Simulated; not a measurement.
Band offset of GaP/GaAs (001) on GaAs by the potential line-up, from a (001) superlattice of 6 double layers of GaP and 6 of GaAs (both in the zinc blende type), in-plane lattice that of GaAs strained by -2 %; the cell holds Ga12P6As6. Offsets are the edge of GaAs less that of GaP.

Levels used, each named beside its values: PBE (plane waves to 420 eV, PAW); r2SCAN (plane waves to 500 eV, PAW); HSE06 (plane waves to 420 eV, PAW). Geometries and values that name no level are of the first. Spin–orbit coupling is left out; PBE gaps are too small against experiment. Its k-point mesh 8×8×1, Fermi–Dirac width 0.01 eV. HSE06 ran on meshes of its own (5×5×4); its edges and gaps are taken over the mesh and over extra points off it, mostly where PBE has its edges.

```tsv
quantity (eV)	GaP	GaAs
valence edge over the bulk's mean potential (HSE06)	2.862	1.426
conduction edge over the same (HSE06)	4.861	2.554
```

In the superlattice the mean electrostatic potential energy in GaAs lies +1.764 eV against that in GaP (PBE).

### Question
Work out the offsets and the type of alignment.

### Answer
Valence: 1.426 − (2.862) + (+1.764) = +0.33 eV. Conduction: 2.554 − (4.861) + (+1.764) = -0.54 eV. The junction is type I (straddling).
